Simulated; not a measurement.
The parent structure is ZrN in the rock salt structure (space group Fm-3m, No. 225; a = 4.553 Å).

Perturbation: Y takes the place of Zr on all its sites, then cell and atoms are relaxed.

Levels (PAW, earlier PAW set): PBEsol (420 eV, spin-orbit coupling left out); r2SCAN (500 eV, no spin-orbit coupling).

The geometry is relaxed with PBEsol.

| Quantity | Result |
|---|---|
| PBEsol hole mass | 0.16, 0.99, 0.99 mₑ (at Γ) |
| PBEsol pressure | 0.00 GPa |
| PBEsol lowest conduction level above the VBM at special points | X 0.07 eV; K 2.42 eV; U 2.42 eV; Γ 3.13 eV |

### Question
Predict the hole mass, pressure and lowest conduction level above the VBM at special points from r2SCAN.

### Answer
The hole mass (degenerate bands, along [100]) becomes 0.17, 1.1, 1.1 mₑ (at Γ) (PBEsol: 0.16, 0.99, 0.99 mₑ (at Γ)); the pressure goes from zero to 4.32 GPa; the lowest conduction level above the VBM at special points becomes X 0.54 eV; K 2.88 eV; U 2.88 eV; Γ 3.59 eV (PBEsol: X 0.07 eV; K 2.42 eV; U 2.42 eV; Γ 3.13 eV).

Single points use the geometry relaxed with PBEsol. Their cutoffs differ, which shifts pressures a little. The levels and masses belong to the bands next to the band gap. Masses are band curvatures over ±0.01 Å⁻¹ around the edge. No phonon test of stability was made. All final runs are without spin polarisation. An odd electron count without spin: ZrN.
